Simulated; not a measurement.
**DyRh2 (Fd-3m, No. 227)**

Method: r²SCAN+rVV10 (PAW).

Numerical settings: plane-wave cutoff 560 eV, 14×14×14 k mesh, Fermi–Dirac smearing 0.05 eV, spin-polarised with parallel moments, scalar-relativistic PAW data made under PBE.

Cell (relaxed at this level):

```yaml
crystal:
  lattice:
    - [0.00000, 3.73360, 3.73360]
    - [3.73360, 0.00000, 3.73360]
    - [3.73360, 3.73360, 0.00000]
  atoms:
    - { symbol: Dy, position: [0.00000, 0.00000, 0.00000] }
    - { symbol: Dy, position: [0.25000, 0.25000, 0.25000] }
    - { symbol: Rh, position: [0.62500, 0.62500, 0.62500] }
    - { symbol: Rh, position: [0.12500, 0.62500, 0.62500] }
    - { symbol: Rh, position: [0.62500, 0.62500, 0.12500] }
    - { symbol: Rh, position: [0.62500, 0.12500, 0.62500] }
```

```json
{
 "lattice_parameter_a": "7.467 Å"
}
```

Note: the magnetic order was assumed, not searched for or taken from measurement; the 4f shell is treated without U or exact exchange, so its levels and filling can be wrong.

The run started spin-polarised and ended with the Dy moments parallel (ferromagnetic), with a spin moment of 4.79 μB in each Dy sphere.

Spin–orbit coupling is not included.

Computing time: about 12 core-minutes (a rough figure).
